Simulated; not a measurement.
Gap of wurtzite GaAs, (11-20) cell (GaAs held in this type, which need not be the stable form), on one geometry relaxed at PBE.

Levels used, each named beside its values: r2SCAN (plane waves to 500 eV, PAW); HSE06 (plane waves to 420 eV, PAW). Geometries and values that name no level are of the first. Scalar-relativistic, without spin–orbit coupling. Its k-point mesh 5×5×8, Fermi–Dirac width 0.01 eV. HSE06 ran on meshes of its own (3×3×5); its edges and gaps are taken over the mesh and over extra points off it, mostly where PBE has its edges.

```csv
level,gap (eV)
r2SCAN,[?]
HSE06,1.01
```

Complete the blanks.


- r2SCAN, gap (eV): 0.64
